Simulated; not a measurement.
Cell and atoms of amorphous La6B18O36:

```yaml
crystal:
  lattice:
    - [8.88616, 0.09281, -0.27107]
    - [0.09281, 9.76644, 0.31747]
    - [-0.27107, 0.31747, 8.95116]
  atoms:
    - { symbol: La, position: [0.51552, 0.05725, 0.46038] }
    - { symbol: La, position: [0.52116, 0.51903, 0.74690] }
    - { symbol: La, position: [0.88138, 0.79646, 0.56802] }
    - { symbol: La, position: [0.20373, 0.20305, 0.13799] }
    - { symbol: La, position: [0.89729, 0.88382, 0.14928] }
    - { symbol: La, position: [0.25465, 0.67627, 0.33066] }
    - { symbol: B, position: [0.97687, 0.47497, 0.04593] }
    - { symbol: B, position: [0.16248, 0.59631, 0.71691] }
    - { symbol: B, position: [0.81321, 0.20987, 0.19472] }
    - { symbol: B, position: [0.79461, 0.01465, 0.78555] }
    - { symbol: B, position: [0.18646, 0.34596, 0.67058] }
    - { symbol: B, position: [0.47262, 0.02906, 0.04491] }
    - { symbol: B, position: [0.41660, 0.42185, 0.39979] }
    - { symbol: B, position: [0.68685, 0.35367, 0.37104] }
    - { symbol: B, position: [0.71644, 0.23702, 0.92103] }
    - { symbol: B, position: [0.79054, 0.65805, 0.90962] }
    - { symbol: B, position: [0.05234, 0.99299, 0.88964] }
    - { symbol: B, position: [0.37971, 0.17174, 0.78887] }
    - { symbol: B, position: [0.12652, 0.99672, 0.42181] }
    - { symbol: B, position: [0.55882, 0.76987, 0.04320] }
    - { symbol: B, position: [0.08808, 0.12254, 0.64243] }
    - { symbol: B, position: [0.30927, 0.65905, 0.96488] }
    - { symbol: B, position: [0.56813, 0.80903, 0.32381] }
    - { symbol: B, position: [0.86872, 0.53688, 0.29869] }
    - { symbol: O, position: [0.45620, 0.05756, 0.18825] }
    - { symbol: O, position: [0.26200, 0.58206, 0.84273] }
    - { symbol: O, position: [0.30719, 0.41388, 0.29153] }
    - { symbol: O, position: [0.92410, 0.58548, 0.94629] }
    - { symbol: O, position: [0.52370, 0.73869, 0.20014] }
    - { symbol: O, position: [0.73358, 0.66585, 0.76300] }
    - { symbol: O, position: [0.74492, 0.48256, 0.37519] }
    - { symbol: O, position: [0.31611, 0.31123, 0.76076] }
    - { symbol: O, position: [0.46655, 0.81474, 0.43389] }
    - { symbol: O, position: [0.41808, 0.52278, 0.50046] }
    - { symbol: O, position: [0.92148, 0.46038, 0.18940] }
    - { symbol: O, position: [0.76390, 0.23809, 0.33606] }
    - { symbol: O, position: [0.93180, 0.12259, 0.18989] }
    - { symbol: O, position: [0.40633, 0.13805, 0.94268] }
    - { symbol: O, position: [0.23733, 0.07824, 0.37823] }
    - { symbol: O, position: [0.09987, 0.09878, 0.79520] }
    - { symbol: O, position: [0.07066, 0.37771, 0.00614] }
    - { symbol: O, position: [0.46224, 0.68491, 0.94930] }
    - { symbol: O, position: [0.12951, 0.47668, 0.64676] }
    - { symbol: O, position: [0.04746, 0.01905, 0.55190] }
    - { symbol: O, position: [0.11119, 0.25236, 0.58667] }
    - { symbol: O, position: [0.40531, 0.09609, 0.67681] }
    - { symbol: O, position: [0.11645, 0.71665, 0.64838] }
    - { symbol: O, position: [0.73069, 0.99576, 0.65077] }
    - { symbol: O, position: [0.77101, 0.10687, 0.89164] }
    - { symbol: O, position: [0.72112, 0.72220, 0.02380] }
    - { symbol: O, position: [0.22492, 0.68578, 0.07711] }
    - { symbol: O, position: [0.54231, 0.32607, 0.41484] }
    - { symbol: O, position: [0.93156, 0.65572, 0.33693] }
    - { symbol: O, position: [0.11416, 0.97268, 0.02804] }
    - { symbol: O, position: [0.65705, 0.32971, 0.81530] }
    - { symbol: O, position: [0.72332, 0.26506, 0.07190] }
    - { symbol: O, position: [0.70471, 0.87580, 0.34184] }
    - { symbol: O, position: [0.54370, 0.91612, 0.99458] }
    - { symbol: O, position: [0.07962, 0.87905, 0.35805] }
    - { symbol: O, position: [0.92087, 0.92135, 0.84012] }
```

Methods: PBE, scalar-relativistic without spin-orbit coupling; r2SCAN, scalar-relativistic without spin-orbit coupling; HSE06, scalar-relativistic without spin-orbit coupling. Neutral PBE cell, which sets geometry, pressure and energy: sampling: a 2×2×2 Γ-centred mesh; Fermi-Dirac width 0.02 eV; no spin polarisation. Exact exchange is cut at the faces of this 9 Å cell, which leaves hybrid gaps a finite-size error.

Preparation: random packing, a CHGNet melt and quench, and a DFT relaxation. O atoms were pushed apart under 1.9 Å during the dynamics, to hinder bonds among them. The hot cell started wider than the set density and was brought back towards it in steps. It is the lowest in DFT energy of 2 quenches. It is a model cell: composition and starting density were chosen by hand, and all elements were melted together. No dispersion term was used. Its density started from a set value of 3.33 and ended at 3.44 g/cm³. Cooling (nominally 300 K/ps over its main leg) ran many orders faster than in experiment, which tends to leave more defects and strain. A cell of this size samples the disorder only roughly. Volume and shape were free in the relaxation.

Give the pressure, the energy against reference phases and the spacing of the highest filled and lowest empty levels.


Pressure on a 2×2×2 Γ-centred mesh: 0.02 GPa
Largest force and stress component on that mesh (the relaxation ran on the zone centre alone): 0.06 eV/Å and 0.1 GPa
Energy relative to B2O3 (P3_121) + hexagonal La2O3 (lowest mix at this level among the phases computed, not always the ambient ones): -0.032 eV/atom
Gap between the highest filled and lowest empty levels on a 2×2×2 Γ-centred mesh (PBE): 4.12 eV
The same gap at the zone centre (PBE): 4.15 eV
The same gap at the zone centre (r2SCAN): 4.78 eV
The same gap at the zone centre (HSE06): 6.25 eV

At PBE and the zone centre, how localised are the states just below and above the Fermi level (participation number: the atoms over which a state spreads)?

The highest filled state is spread over 5.1 atoms' worth, largest on O41, with weights by element (charge in smoothed Voronoi cells) O 0.91, B 0.05, La 0.04. The lowest empty state is spread over 4.6 atoms' worth, largest on La2, with weights by element (charge in smoothed Voronoi cells) La 0.86, O 0.11, B 0.03.

At PBE the highest filled level sits on a few of the 36 O atoms, as a band-tail state would. The lowest empty level lies mainly on La and spreads over much of the cell's six La atoms, so its participation number doesn't mark it as a tail or defect state.

Bonds are counted up to La-La 3.96 Å, La-B 2.90 Å, La-O 2.98 Å, B-B 1.97 Å, B-O 1.70 Å, O-O 1.58 Å. Two cations that share two anions don't count as bonded, nor two that share one unless they lie closer than La-La 3.85 Å, La-B 2.82 Å, B-B 1.80 Å.
